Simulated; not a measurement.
BeS (model structure, started from the MnP type, Pnma, No. 62, 8 atoms in the cell): properties by level of theory

```tsv
level (code)	equilibrium volume per atom (Å³/atom)	enthalpy of formation (eV/atom)
PBE	[?]	[?]
PBEsol	15.34	-0.987
PBE-D3(BJ)	14.85	-0.963
```

Question: What belongs in the gaps?

Answer: 
- PBE, equilibrium volume per atom (Å³/atom): 16.16
- PBE, enthalpy of formation (eV/atom): -0.972

The program's density-functional and Hartree–Fock values are scalar-relativistic unless marked +SOC, with PAW data made under PBE.

The computed numbers hold no vibrational or temperature effects.

A model structure was made by putting elements into a prototype or built by hand; it is no filed structure, need not be a known phase, and can be a saddle point held by its symmetry.
